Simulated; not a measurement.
## Ba2TiO4, pressure series

Consider Ba2TiO4 (space group P4/mmm, No. 123; a = 3.928 Å, c = 8.544 Å; a cell from a computed database, its experimental status unchecked).

Cell and atoms are relaxed at each pressure.

Computed with r2SCAN+rVV10, scalar-relativistic without spin-orbit coupling.

Candidates:
(a) pressure 7.5 GPa
(b) pressure 10 GPa
(c) pressure 0.3 GPa
(d) pressure 5 GPa

Base values:

| Property | Value |
|---|---|
| Band gap | 2.36 eV |

Problem. Order them by band gap, lowest first.

Solution. (b) pressure 10 GPa (2.19 eV), (a) pressure 7.5 GPa (2.22 eV), (d) pressure 5 GPa (2.26 eV), (c) pressure 0.3 GPa (2.36 eV)

Load acts through the strain it causes; cell and atoms are relaxed under it. No phonon test of stability was made. Competing high-pressure phases were not computed. The final runs are not spin-polarised.
